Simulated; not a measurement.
Base system: Li$_{2}$S in the anti-fluorite structure (space group Fm-3m, No. 225; a = 5.7057 Å). Axes: x, y, z lie along the cube axes.

All numbers come from PBE, PAW, 420 eV (no SOC).

Strains are applied to the cell and any free atomic positions relax.

One change was made to it. Results:

```csv
quantity,base,after
smallest direct gap,4.25 eV,4.12 eV
"valence-band top at Γ (three highest levels, from the VBM)","0.00, 0.00, 0.00 eV","0.00, 0.00, -0.07 eV"
```

Question: Which of these changes matches the shifts?
A. uniaxial strain ε_zz = −3.00 %
B. uniaxial strain ε_zz = +2.00 %
C. uniaxial strain ε_zz = +1.00 %
D. uniaxial strain ε_zz = −2.50 %

Answer: B, uniaxial strain ε_zz = +2.00 %. For comparison, the valence-band top at Γ in the other runs: uniaxial strain ε_zz = −3.00 % gives 0.00, -0.10, -0.10 eV; uniaxial strain ε_zz = +1.00 % gives 0.00, 0.00, -0.03 eV; uniaxial strain ε_zz = −2.50 % gives 0.00, -0.08, -0.08 eV.

Semilocal Kohn–Sham gaps tend to fall short of experiment. Whether these cells are dynamically stable was not tested.
